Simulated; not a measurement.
## Worked sum: energy of one form of GaAs over another

We look at the energy of one form of GaAs over another. The value is E(A) − E(B), in meV per atom.

A: GaAs (wurtzite, P6₃mc), 4 atoms in the cell; this is a cell from a database of computed structures that this text hasn't matched to a measured one.
```yaml
crystal:
  lattice:
    - [4.04925, 0.00000, 0.00000]
    - [-2.02462, 3.50675, 0.00000]
    - [0.00000, 0.00000, 6.67338]
  atoms:
    - { symbol: Ga, position: [0.33333, 0.66667, 0.99992] }
    - { symbol: Ga, position: [0.66667, 0.33333, 0.49992] }
    - { symbol: As, position: [0.33333, 0.66667, 0.37408] }
    - { symbol: As, position: [0.66667, 0.33333, 0.87408] }
```

B: GaAs (zinc blende, F-43m), 2 atoms in the cell. Conventional cell: a = 5.746 Å, b = 5.746 Å, c = 5.746 Å, α = 90.00°, β = 90.00°, γ = 90.00°.

Setting: static, neutral cells (PAW) whose structures rest at the PBE level. The program runs with its default PAW set. A dispersion term (D3(BJ), or D4 for r2SCAN) was computed beside these levels and is taken off wherever the name lacks it.

Total energies of the cells in eV, at zero smearing width. They compare only within one column; the weights balance every element.

| cell | atoms | weight | PBE |
|---|---|---|---|
| A: GaAs (wurtzite) | 4 | +1 | -17279.67386 |
| B: GaAs (zinc blende) | 2 | −2 | -8639.85957 |

PBE: (-17279.67386) − 2 × (-8639.85957) = 0.045 eV; dividing by 4 atoms gives 11 meV/atom.

What follows from the PBE value: Against the thermal energy at 300 K, k_BT = 25.9 meV, the difference of 11.3 meV per atom is 0.44 k_BT. To turn the order at 1000 K, where k_BT = 86.2 meV, the higher one would need 0.13 k_B per atom more entropy.
